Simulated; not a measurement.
Consider the following.

```
CELL_PARAMETERS angstrom
      3.98874     0.00000     0.00000
     -1.99437     3.45435     0.00000
      0.00000     0.00000    19.09986
ATOMIC_POSITIONS crystal
  Zr 0.00000 0.00000 0.50000
  Se 0.33333 0.66667 0.57816
  Se 0.66667 0.33333 0.42184
```

All values below come from PBE, rigid bands (plane waves, PAW, scalar-relativistic). Condition of this run: biaxial strain +5 %. Cell: cell and atoms relaxed with PBE, then loaded as said.

Q: What conductivity effective mass do dilute electrons have at 300 K?

A: 0.58 mₑ.

Q: And the band gap?

A: 1.01 eV at this level; semilocal functionals usually fall short of the measured gap.

Rigid bands, one relaxation time for all states, no polarons. Spin-orbit coupling is left out; where it splits the top of the valence band it changes the hole mass and lowers the gap.

Model free-standing layer, not matched to a measured one here: monolayer ZrSe2.
